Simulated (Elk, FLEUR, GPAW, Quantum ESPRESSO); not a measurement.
# TmB₂ (P6/mmm, 3 atoms in the cell) computed with different codes at matched settings

Self-consistent single point.

```xyz
3
Lattice="3.3191 0.0000 0.0000 -1.6596 2.8744 0.0000 0.0000 0.0000 3.8270" Properties=species:S:1:pos:R:3 pbc="T T T"
Tm     0.0000     0.0000     0.0000
B      0.0000     1.9163     1.9135
B      1.6596     0.9581     1.9135
```
Moments meant for the start (each program seeds them in its own way; μB, in the order of the atoms Tm B B): 2.0 0.0 0.0.

All programs got the same cell, k-point mesh and kind of occupations, and all ran spin-polarised, though FLEUR started Tm at 1.0 μB and Elk from a small magnetic field on Tm (in Quantum ESPRESSO's words: occupations = smearing; smearing = gauss; degauss = 0.019992 Ry; nspin = 2; K_POINTS = automatic 8 8 6 0 0 0); potentials, basis and cutoffs are each program's usual ones.

```json
[
 {"code": "Quantum ESPRESSO", "model": "LDA (PZ), SSSP 1.1.2 efficiency (PBE) pseudopotentials", "size of the net moment (μB/atom)": "0.51", "cutoff": "50 Ry"},
 {"code": "Elk", "model": "LDA (PW92), all-electron FP-LAPW, Elk's shipped species files, APW+lo basis with extra local orbitals", "size of the net moment (μB/atom)": "0.50", "cutoff": "rgkmax 8"},
 {"code": "FLEUR", "model": "LDA (Perdew-Zunger), all-electron FLAPW (FLEUR), scalar-relativistic valence", "size of the net moment (μB/atom)": "0.50", "cutoff": "Kmax 3.8 1/bohr"},
 {"code": "GPAW", "model": "LDA (Perdew-Wang 92), GPAW PAW datasets LDA (gpaw-data 1.0.1)", "size of the net moment (μB/atom)": "0.49", "cutoff": "950 eV"}
]
```

The spread over the programs that give each value: size of the net moment within 0.02 μB/atom.

The starting cell comes from a database of computed structures (which also holds hypothetical and non-ambient phases and stackings), without a prior relaxation at this level. Its lattice was rescaled by a random factor within 2.5 % of one. On Quantum ESPRESSO's run: Spin-orbit coupling is off. With one magnetic atom in the cell only a parallel order is possible. With U or open f shells several self-consistent states can exist. The f electrons are in the valence without U or exact exchange, which can misplace them near the Fermi level. Spin-orbit terms, which matter for f shells, are left out. In the base run, with a pressure of about -14 GPa the cell is away from its equilibrium volume at this level.

Why do the programs differ, and what cannot be compared?

Differences of this kind can come from the potentials, where these differ, and from what each basis and cutoff leave unconverged. The zero of total energies and Fermi levels follows the potentials and each program's conventions, so they are not compared here. Elk and FLEUR treat all electrons, but the usual bases taken here (sphere radii, linearisation, local orbitals, empty states) were not tested for convergence, so the values are no reference for the others. The same LDA comes in different parametrisations, which differ slightly. Site moments depend on each program's spheres or projections; the total moment of the cell does not.

Left out of this page: unnamed code (with a known weakness of the program).
